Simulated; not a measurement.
The reference is WS$_{2}$ in the 2H-MoS2 type structure (space group P6_3/mmc, No. 194; a = 3.1148 Å, c = 11.7731 Å; layered, stacked along the Cartesian z axis).

All numbers come from Kohn–Sham DFT with the PBEsol-D3(BJ) functional, run with PAW and 420 eV plane waves, no spin-orbit coupling.

One change was made to it. Results:

The lattice parameter a rises by 0.116 Å (3.115 Å → 3.231 Å); the band gap grows by 0.02 eV, from 0.65 eV to 0.67 eV; the c/a ratio goes up by 0.062 to 3.842.

Task: Which of these changes matches the shifts?
A. S → Se
B. S → Pb
C. W → Re

Result: A, S → Se. For comparison, the band gap in the other runs: S → Pb gives zero; W → Re gives zero.

Spin-orbit coupling, missing from the scalar runs, can matter with W. Stability against distortions was not tested. As relaxed here, Pb2W and ReS2 are hypothetical phases, not in the database extracts checked. All final runs are without spin polarisation. Pb2W changed shape or symmetry markedly on relaxing and may have left the parent's structure type. Pb2W and ReS2 have a high density of states at the Fermi level and may be magnetic at this level.
